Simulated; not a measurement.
The structure below was relaxed with r2SCAN (PAW; 500 eV plane waves; no spin-orbit coupling).

Space group Fm-3m (No. 225); a = b = c = 4.896 Å, α = β = γ = 90.00°

```
atom  site  symmetry       x       y       z
----  ----  --------  ------  ------  ------
N       4a      m-3m  0.0000  0.0000  0.0000
Y       4b      m-3m  0.5000  0.5000  0.5000
```

Task: Write out a cell with all atoms.

Result: 
```xyz
8
Lattice="4.8957 0.0000 0.0000 0.0000 4.8957 0.0000 0.0000 0.0000 4.8957" Properties=species:S:1:pos:R:3 pbc="T T T"
N      0.0000     0.0000     0.0000
Y      2.4478     0.0000     0.0000
N      0.0000     2.4478     2.4478
Y      2.4478     2.4478     2.4478
N      2.4478     0.0000     2.4478
Y      0.0000     0.0000     2.4478
N      2.4478     2.4478     0.0000
Y      0.0000     2.4478     0.0000
```
This is the conventional cell.

Whether these cells are dynamically stable was not tested. The cell was made from ZrN by this change: Zr → Y.
